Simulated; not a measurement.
This concerns the energy of the free GeSe(100) layer (cell A) over GeSe (Pnma). Reaction: 2 GeSe (Pnma) → cell A. Negative: the products are lower in energy. The value is per atom of the right-hand side.

Cell A: a layer of GeSe (Pnma), 4 atoms, rectangular cell of 3.88 × 4.43 Å (17.2 Å²), symmetry Pmn2₁, 2.5 Å thick under 16 Å of vacuum, in-plane vectors held at the crystal's; planes from bottom to top: GeSe × 2; all atoms within 0.5 Å of the crystal's sites, so no reconstruction; spin state with PBE: run without spin, k-point mesh 8×7×1.
```
GeSe
1.0
    3.87602     0.00000     0.00000
    0.00000     4.43388     0.00000
    0.00000     0.00000    18.82077
Ge Se
2 2
Cartesian
  2.90701   3.93402  10.64821
  0.96900   1.71708   8.17256
  0.96900   2.16079  10.67084
  2.90701  -0.05615   8.14993
```

Reference: GeSe (Pnma), 8 atoms in the cell, a perfect crystal on lattice vectors that match the other cells', k-point mesh 8×7×3 on the run's own vectors.

Computed with an electronic-structure code (plane waves, PAW), the program's default PAW set, cutoff 420 eV. The structures are at rest with PBE+D3(BJ), within the held lattices; other levels are single points on them. HSE06 runs on coarser k-point meshes, mended by the PBE difference between the two meshes. Neutral cells; Fermi-Dirac smearing of at most 0.05 eV in the solids, energies taken to zero width. The lattices are those relaxed with PBE+D3(BJ), so at other levels the solids can be strained, which adds to the spread. A dispersion term (D3(BJ), or D4 for r2SCAN) was computed beside these levels and is taken off wherever the name lacks it. Plain PBE and HSE06 thus leave out the dispersion attraction between the layers, a main part of their binding, so their values aren't full exfoliation energies. No zero-point or thermal terms. The structures are the rest points that the relaxations reached, not proven lowest.

Problem. What value does HSE06 give?

Solution. 37 meV/atom, for 2 GeSe (Pnma) → cell A.

Problem. How does the value move with the functional?

Solution. 
```
Functional  value (meV/atom)  less HSE06
----------  ----------------  ----------
PBE                       25         -12
```

The levels span 12 meV/atom, from PBE (25) to HSE06 (37).

The program is a code for electronic structure.
